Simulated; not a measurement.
Starting structure for a constructed model of the (100) surface of fcc Pt, a pseudomorphic layer of Hf in the host's stacking (bottom of the slab: a bare face, its two planes held).

```xyz
7
Lattice="2.8072 0.0000 0.0000 0.0000 2.8072 0.0000 0.0000 0.0000 28.5000" Properties=species:S:1:pos:R:3 pbc="T T T"
Pt     1.4036     1.4036     8.0135
Pt     0.0000     0.0000     9.9985
Pt     1.4036     1.4036    11.9835
Pt     0.0000     0.0000    13.9685
Pt     1.4036     1.4036    15.9535
Pt     0.0000     0.0000    17.9385
Hf     1.4036     1.4036    20.4865
```

All values below come from PBE (plane waves to 420 eV, PAW).

Set-up: 7 atoms, 12.5 Å thick at the start; mesh 13x13x1; 0.1 eV smearing; dipole correction on; 2 atoms held, the rest relaxed; start symmetry kept, larger cells not searched; no spin, no spin-orbit, no U. Held atoms (counted from 1): 1, 2.

Task: Which atoms move most when this structure relaxes, how far, and what energy is gained?

Result: the energy falls by 0.60 eV. It is one candidate, not shown to be the stable structure of the face. Moves over a fifth of the largest (Å, atoms counted from 1):

| atom | Δx | Δy | Δz |
|---|---|---|---|
| Hf7 | 0.00 | 0.00 | -0.43 |

Path of the relaxation:

| step | E − E_final (eV) | largest force component (eV/Å) |
|---|---|---|
| 1 | 0.603 | 1.987 |
| 2 | 0.080 | 0.908 |
| 3 | 0.017 | 0.359 |
| 4 | 0.002 | 0.074 |
| 5 | 0.000 | 0.004 |
